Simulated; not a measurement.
Cs: tensor shear ε_xy = +1.71 %

Start from Cs in the bcc (W type) structure (space group Im-3m, No. 229; a = 6.161 Å; relaxed with 0.1 eV smearing). Axes: x, y, z lie along the cube axes.

Perturbation: tensor shear ε_xy = +1.71 % (engineering shear γ = 0.0342), atoms relaxed at fixed cell.

Level of theory: DFT with PBE, PAW potentials and a 420 eV plane-wave cutoff, no spin-orbit coupling. Γ-centred 15×15×15 mesh, Fermi–Dirac width 0.1 eV.

The volume per atom falls by 0.03 Å³ to 116.91 Å³ and the energy increases by 0.6 meV/atom. The band gap is still zero and the stress (xx, yy, zz, yz, xz, xy; compression positive) is (0.0, 0.0, 0.0, 0.0, 0.0, -0.1) GPa.

Cost of the whole job for the changed cell (relaxation, final SCF and bands): very roughly 40 core-seconds.

The cells carry an imposed strain or load. No phonon test of stability was made. The final runs are not spin-polarised.
